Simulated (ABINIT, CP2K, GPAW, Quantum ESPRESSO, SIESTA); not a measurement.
## One structure in several programs: Al2Pd (Fm-3m, 3 atoms in the cell)

Self-consistent single point.

```
CELL_PARAMETERS angstrom
      0.00000     2.94954     2.94954
      2.94954     0.00000     2.94954
      2.94954     2.94954     0.00000
ATOMIC_POSITIONS crystal
  Al 0.25000 0.25000 0.25000
  Al 0.75000 0.75000 0.75000
  Pd 0.00000 0.00000 0.00000
```

All programs got the same cell, k-point mesh and kind of occupations (in ABINIT's words: tsmear = 0.136 eV; ngkpt = 7 7 7; nshiftk = 1; shiftk = 0 0 0); potentials, basis and cutoffs are each program's usual ones.

| code | model | pressure (GPa) | k-points | cutoff |
|---|---|---|---|---|
| ABINIT | PBEsol, PAW (JTH v2.0 PBE PAW, files made for PBE) | -0.31 | 20 | 24 Ha |
| CP2K | PBEsol, GPW, DZVP-MOLOPT-SR-GTH basis, GTH-PBE potentials (GTH_POTENTIALS) | 0.96 | 172 | grid 500 Ry |
| SIESTA | GGA PBEsol, numerical atomic orbitals DZP, PseudoDojo PBEsol standard norm-conserving potentials (rewritten from UPF to PSML) | 0.02 | 172 | grid 350 Ry |
| Quantum ESPRESSO | PBEsol, PseudoDojo standard norm-conserving (PBESOL) pseudopotentials | -0.65 | 20 | 85 Ry |
| GPAW | PBEsol, GPAW PAW datasets PBEsol (made by gpaw-setup) | -0.31 | 20 | 600 eV |

The spread over the programs that give each value: pressure within 1.61 GPa.

The starting cell comes from a database of computed structures (which also holds hypothetical and non-ambient phases and stackings), without a prior relaxation at this level. On ABINIT's run: Spin polarisation is off. The potentials were made for another functional than the one used.

Task: Why do the programs differ, and what cannot be compared?

Result: Differences of this kind can come from the potentials, where these differ, and from what each basis and cutoff leave unconverged. The valence holds different numbers of electrons (ABINIT 24, CP2K 24, SIESTA 24, Quantum ESPRESSO 24, GPAW 22). The zero of total energies and Fermi levels follows the potentials and each program's conventions, so they are not compared here. CP2K and SIESTA use small atom-centred bases, whose incompleteness enters pressures, forces and empty levels differently from a plane-wave cutoff. The programs reduce the same mesh by symmetry to different extents, which changes the work and not the result. In the pressure, CP2K (by 1.27) lies more than 1 GPa from the median of the plane-wave programs.

Left out of this page: Elk and FLEUR (not drawn, or without a comparable value).
